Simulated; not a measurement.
# As, stacking variants

Take As in the A7 type structure (space group R-3m, No. 166; a = 3.7835 Å, c = 10.1093 Å (hexagonal axes)) as the base. Its own stacking is not among the candidates: (c) is also R-3m, but shifts each next layer the opposite way. All five are hypothetical stackings of the same buckled layers.

Each stacking is fully relaxed; shifts [u, v] are in units of the layer's in-plane vectors (at 120° in hexagonal layers), while a₁, a₂ are such vectors taken at 60°.

Calculations: Kohn–Sham DFT with the PBE-D3(BJ) functional, run with PAW and 420 eV plane waves, no spin-orbit coupling.

Candidates:
(a) one layer a cell, next layer shifted by [0, 0], start P-3m1
(b) two layers a cell, second turned by 180° and shifted by 2(a₁+a₂)/3, start P6_3/mmc
(c) one layer a cell, next layer shifted by (a₁+a₂)/3, start R-3m
(d) two layers a cell, second shifted by (a₁+a₂)/3, start P-3m1
(e) two layers a cell, second turned by 180° and shifted by [0, 0], start P6_3mc

Question: Order them by gap between layers (the widest in the cell, where gaps differ), lowest first.

Answer: (e) two layers a cell, second turned by 180° and shifted by [0, 0], start P6_3mc (2.61 Å), (a) one layer a cell, next layer shifted by [0, 0], start P-3m1 (2.78 Å), (d) two layers a cell, second shifted by (a₁+a₂)/3, start P-3m1 (3.46 Å, the wider of its two alternating gaps), (c) one layer a cell, next layer shifted by (a₁+a₂)/3, start R-3m (3.75 Å), (b) two layers a cell, second turned by 180° and shifted by 2(a₁+a₂)/3, start P6_3/mmc (3.81 Å)

No symmetry-breaking start was tried, so stability is untested.
